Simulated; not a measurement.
Take Ni in the fcc (Cu type) structure (space group Fm-3m, No. 225; a = 3.521 Å; ferromagnetic; relaxed with 0.1 eV smearing) as the base. Axes: x, y, z lie along the cube axes.

Level of theory: DFT with PBE, PAW potentials and a 420 eV plane-wave cutoff, no SOC.

Strains are applied to the cell and any free atomic positions relax; under biaxial strain the out-of-plane vector relaxes too.

One change was made to it. Results:

The energy increases by 0.231 eV/atom; the pressure goes from zero to 51.1 GPa; the band gap stays zero; the magnetic state is still ferromagnetic.

Problem. What was done to the base?
A. biaxial strain −1.77 %, plane normal [111], relaxed out of plane
B. isotropic strain +4.54 %
C. isotropic strain +1.14 %
D. isotropic strain −5.54 %
E. biaxial strain +0.90 %, plane normal [001], relaxed out of plane

Solution. D, isotropic strain −5.54 %. For comparison, the energy relative to the base in the other runs: biaxial strain +0.90 %, plane normal [001], relaxed out of plane gives +1.3 meV/atom; biaxial strain −1.77 %, plane normal [111], relaxed out of plane gives +9.5 meV/atom; isotropic strain +4.54 % gives +105 meV/atom; isotropic strain +1.14 % gives +7.5 meV/atom.

The magnetic state is the one reached from the starting moments; the real material's order can differ, and small cells can't hold many antiferromagnetic ones. No phonon test of stability was made.
